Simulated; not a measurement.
# SnS2, response to strain

The parent structure is SnS2 in the CdI2 type structure (space group P-3m1, No. 164; a = 3.669 Å, c = 5.808 Å; layered, stacked along the Cartesian z axis). Axes: x lies along a and z along c of the hexagonal cell.

Strains are applied to the cell and any free atomic positions relax; under biaxial strain the out-of-plane vector relaxes too.

Levels (PAW, earlier PAW set): PBE-D3(BJ) (420 eV, no spin-orbit coupling); PBEsol-D3(BJ) (420 eV, no spin-orbit coupling).

The base cell above is that of PBE-D3(BJ); each level relaxes its own structures.

Notes on the quantities. pressure: mean of the normal stresses, compression positive.

| case | pressure, PBE-D3(BJ) | pressure, PBEsol-D3(BJ) |
|---|---|---|
| biaxial strain −4.92 %, plane normal [001], relaxed out of plane | 5.98 GPa | 6.35 GPa |
| biaxial strain −4.91 %, plane normal [001], relaxed out of plane | 5.96 GPa | 6.34 GPa |
| biaxial strain −2.67 %, plane normal [001], relaxed out of plane | 2.93 GPa | 3.10 GPa |
| biaxial strain +0.57 %, plane normal [001], relaxed out of plane | -0.54 GPa | [?] |
| biaxial strain +1.06 %, plane normal [001], relaxed out of plane | -0.98 GPa | -1.03 GPa |
| isotropic strain −0.67 % | 0.95 GPa | [?] |
| isotropic strain +0.35 % | -0.45 GPa | -0.54 GPa |
| uniaxial strain ε_yy = +2.74 % | -1.42 GPa | [?] |
| uniaxial strain ε_zz = +3.53 % | -0.50 GPa | [?] |
| tensor shear ε_xy = +2.34 % | 0.08 GPa | [?] |
| strain tensor (xx, yy, zz, yz, xz, xy) = (−0.89, −2.30, +1.19, +0.90, −1.93, +0.04) % | 1.77 GPa | 1.95 GPa |
| strain tensor (xx, yy, zz, yz, xz, xy) = (+2.93, +2.20, −0.91, +1.06, −0.83, −1.19) % | -2.46 GPa | [?] |

Problem. What belongs in the blanks?

Solution. 
- biaxial strain +0.57 %, plane normal [001], relaxed out of plane, pressure, PBEsol-D3(BJ): -0.56 GPa
- isotropic strain −0.67 %, pressure, PBEsol-D3(BJ): 1.15 GPa
- uniaxial strain ε_yy = +2.74 %, pressure, PBEsol-D3(BJ): -1.64 GPa
- uniaxial strain ε_zz = +3.53 %, pressure, PBEsol-D3(BJ): -0.78 GPa
- tensor shear ε_xy = +2.34 %, pressure, PBEsol-D3(BJ): 0.09 GPa
- strain tensor (xx, yy, zz, yz, xz, xy) = (+2.93, +2.20, −0.91, +1.06, −0.83, −1.19) %, pressure, PBEsol-D3(BJ): -2.78 GPa

The two levels differ by at most about 0.37 GPa. They disagree on the order of uniaxial strain ε_zz = +3.53 % and biaxial strain +0.57 %, plane normal [001], relaxed out of plane.

Whether these cells are dynamically stable was not tested.
